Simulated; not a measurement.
## Mn3Pt: pressure series

Base system: Mn3Pt (space group P6_3/mmc, No. 194; a = 5.153 Å, c = 4.000 Å; non-magnetic; a cell from a computed database, its experimental status unchecked).

Cell and atoms are relaxed at each pressure.

Level of theory: PBEsol, PAW, 420 eV (spin-orbit coupling left out).

| P (GPa) | V (Å³/atom) |
|---|---|
| -1.99 | 11.576 |
| -0.99 | 11.536 |
| 0.29 | 11.486 |
| 0.69 | 11.471 |
| 1.49 | 11.440 |
| 2.98 | 11.385 |
| 5.00 | 11.313 |
| 7.50 | 11.227 |
| 10.00 | 11.145 |

A third-order Birch–Murnaghan fit to these points gives V₀ = 11.50 Å³/atom, B₀ = 297 GPa and B₀′ = 5.0. At pressure 10 GPa the volume is 96.9 % of V₀.

Load acts through the strain it causes; cell and atoms are relaxed under it. No phonon test of stability was made. Competing high-pressure phases were not computed. Seeded moments were not kept for the base, and all final runs are without spin polarisation. This does not show that the ground state is non-magnetic: real Mn3Pt is a cubic, ordered antiferromagnet with large Mn moments. The volume and bulk modulus here belong to the hexagonal cell held non-magnetic, which is much denser and stiffer than the real material.
